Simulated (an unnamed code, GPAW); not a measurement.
A GPAW input for a self-consistent single point of CdCo₃N (Pm-3m, 5 atoms in the cell) (DFT PBEsol, plane waves, GPAW PAW datasets PBEsol (made by gpaw-setup)):

```python
from ase import Atoms
from ase.units import GPa
from gpaw import GPAW, PW

atoms = Atoms(['Cd', 'Co', 'Co', 'Co', 'N'],
              cell=[[3.777939, 0.000000, 0.000000],
                    [0.000000, 3.777939, 0.000000],
                    [0.000000, 0.000000, 3.777939]],
              scaled_positions=[[0.000000, 0.000000, 0.000000],
                                [0.500000, 0.500000, 0.000000],
                                [0.000000, 0.500000, 0.500000],
                                [0.500000, 0.000000, 0.500000],
                                [0.500000, 0.500000, 0.500000]],
              pbc=True)

atoms.set_initial_magnetic_moments([0.0, 3.0, 3.0, 3.0, 0.0])

calc = GPAW(spinpol=True,
            mode=PW(950),
            xc='PBEsol',
            kpts={'size': (6, 6, 6), 'gamma': True},
            occupations={'name': 'methfessel-paxton', 'width': 0.136, 'order': 0},
            nbands=-9,
            convergence={'density': 1e-05, 'energy': 1e-05},
            symmetry={'symmorphic': False, 'tolerance': 0.0005},
            maxiter=100,
            txt='-')

atoms.calc = calc

energy = atoms.get_potential_energy()
print('Energy (eV):', round(energy, 6))
forces = atoms.get_forces()
print('Forces (eV/Ang):')
print(forces.round(5))
stress = atoms.get_stress()
print('Stress (GPa, Voigt):', (stress / GPa).round(4))
```

Write the same calculation as an input for the unnamed code.

One input that does it (others would too):

Unnamed-code input:
```yaml
crystal:
  lattice:
    - [3.777939, 0.000000, 0.000000]
    - [0.000000, 3.777939, 0.000000]
    - [0.000000, 0.000000, 3.777939]
  atoms:
    - { symbol: Cd, position_ang: [0.000000, 0.000000, 0.000000] }
    - { symbol: Co, position_ang: [1.888969, 1.888969, 0.000000], spin: 3.0 }
    - { symbol: Co, position_ang: [0.000000, 1.888969, 1.888969], spin: 3.0 }
    - { symbol: Co, position_ang: [1.888969, 0.000000, 1.888969], spin: 3.0 }
    - { symbol: N, position_ang: [1.888969, 1.888969, 1.888969] }
kpoints:
  mp_grid: { grid: [6, 6, 6] }
hamiltonian:
  xc: pbesol
  pseudopotentials: { paw: { folder: ./paw }, kind: paw }
magnetization:
  spin_polarized: true
scf:
  occupations: { method: gaussian, width: 0.01 Ry }
output:
  forces: true
  eigenvalues: true
  stress: true
```

Basis, cutoffs, solver keys and any potentials are the target program's own. This input uses DFT, PBEsol, plane waves, PAW files made with PBE. The width in Ry is rounded to four decimals. Both were run: size of the net moment 0.60 μB/atom in GPAW and 0.60 in the unnamed code.

On GPAW: the starting cell comes from a database of computed structures (which also holds hypothetical and non-ambient phases and stackings), without a prior relaxation at this level. For this run, on top of that: lattice scaled by 0.98. The magnetic order is the one reached from the typed start; others were not searched systematically.

On the unnamed code: the starting cell comes from a database of computed structures (which also holds hypothetical and non-ambient phases and stackings), without a prior relaxation at this level. For this run, on top of that: lattice scaled by 0.98. The magnetic order is the one reached from the typed start; others were not searched systematically.
